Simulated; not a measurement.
## Worked sum: surface energy of the Au(111) slab, the mean of its two faces

We look at the surface energy of the Au(111) slab, the mean of its two faces. Reaction: 15 Au (fcc) → cell A.

A: a slab of Au (fcc, Fm-3m) cut along (111), 15 atoms, hexagonal cell of 2.94 Å (7.5 Å²), symmetry P-3m1, 33.6 Å thick under 16 Å of vacuum, in-plane vectors held at the crystal's; planes from bottom to top: Au × 15; all atoms within 0.5 Å of the crystal's sites, so no reconstruction; spin state with PBE: run without spin.

Method: PAW, neutral cells at 0 K with nuclei at rest, on structures from PBE. The program runs with its default PAW set. Other levels take these structures. The lattices are those relaxed with PBE, so at other levels the solids can be strained, which adds to the spread. The runs are scalar-relativistic, without spin-orbit coupling.

Total energies of the cells in eV, at zero smearing width. They compare only within one column; the weights balance every element.

| cell | atoms | weight | r2SCAN+D4 | LDA |
|---|---|---|---|---|
| A: Au(111) slab | 15 | +1 | -197454.76960 | -192972.29551 |
| Au (fcc) | 1 | −15 | -13163.72337 | -12864.89554 |

r2SCAN+D4: (-197454.76960) − 15 × (-13163.72337) = 1.0809 eV; dividing by 2 × 7.487 Å² and converting at 16.022 J/m² per eV/Å² gives 1.16 J/m².

LDA: (-192972.29551) − 15 × (-12864.89554) = 1.1376 eV; dividing by 2 × 7.487 Å² and converting at 16.022 J/m² per eV/Å² gives 1.22 J/m².
